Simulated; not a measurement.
Consider a 16-atom cell of Cd(S,Se) started in the wurtzite structure, site fractions S 0.750, Se 0.250, short-range order -0.11 among the nearest mixed sites of the first mixed sublattice (0 is random, a negative value favours unlike neighbours), space group Pmc2_1 at the end, an ordered arrangement that its symmetry holds. Its start:

```yaml
crystal:
  lattice:
    - [8.50499, -0.00069, -0.00211]
    - [-0.00060, 7.36529, -0.00182]
    - [-0.00172, -0.00171, 6.93882]
  atoms:
    - { symbol: Cd, position: [0.99983, 0.32093, 0.98904] }
    - { symbol: Cd, position: [0.50126, 0.33489, 0.00410] }
    - { symbol: Cd, position: [0.26026, 0.84121, 0.00612] }
    - { symbol: Cd, position: [0.73841, 0.83624, 0.00461] }
    - { symbol: Cd, position: [0.25762, 0.16068, 0.50498] }
    - { symbol: Cd, position: [0.73772, 0.16263, 0.50571] }
    - { symbol: Cd, position: [0.50329, 0.66670, 0.50166] }
    - { symbol: Cd, position: [0.00158, 0.67855, 0.49198] }
    - { symbol: Se, position: [0.99849, 0.33028, 0.37583] }
    - { symbol: S, position: [0.49796, 0.33612, 0.37581] }
    - { symbol: S, position: [0.25561, 0.83284, 0.37598] }
    - { symbol: S, position: [0.74860, 0.83511, 0.37471] }
    - { symbol: S, position: [0.25479, 0.16801, 0.87541] }
    - { symbol: S, position: [0.74590, 0.16493, 0.87616] }
    - { symbol: S, position: [0.49864, 0.66371, 0.87364] }
    - { symbol: Se, position: [0.00052, 0.67022, 0.87755] }
```

The mixing enthalpy is taken against the end members in the wurtzite type, relaxed in the same cell and mesh.

Methods: PBE (plane waves to 420 eV, PAW); PBE with spin-orbit coupling (plane waves to 420 eV, PAW). Geometries and values that name no level are of the first. Values not marked SOC have no spin–orbit coupling; PBE gaps are too small against experiment. Its k-point mesh 3×4×4, Fermi–Dirac width 0.01 eV.

| end member | weight | volume per atom (Å³) | PBE gap (eV) |
|---|---|---|---|
| CdS | 0.750 | 25.99 | 1.12 |
| CdSe | 0.250 | 29.76 | 0.54 |

Predict the alloy's volume, bond lengths, mixing enthalpy and gap.


* **volume per atom**: 26.91 Å³
* **Cd–S bonds (within 1.22 times the sum of covalent radii)**: 2.571 Å on average, from 2.565 to 2.577 (24)
* **Cd–Se bonds (within 1.22 times the sum of covalent radii)**: 2.672 Å on average, from 2.667 to 2.678 (8)
* **mixing enthalpy per site of the mixed sublattice**: 5 meV
* **departure of the mean lattice parameter from Vegard's line**: under 0.15 %, inside the noise of the relaxations
* **PBE gap over the mesh and listed points off it**: 0.95 eV
* **PBE+SOC gap over the mesh and listed points off it**: 0.91 eV
* **gap bowing from this cell (PBE)**: 0.1 eV
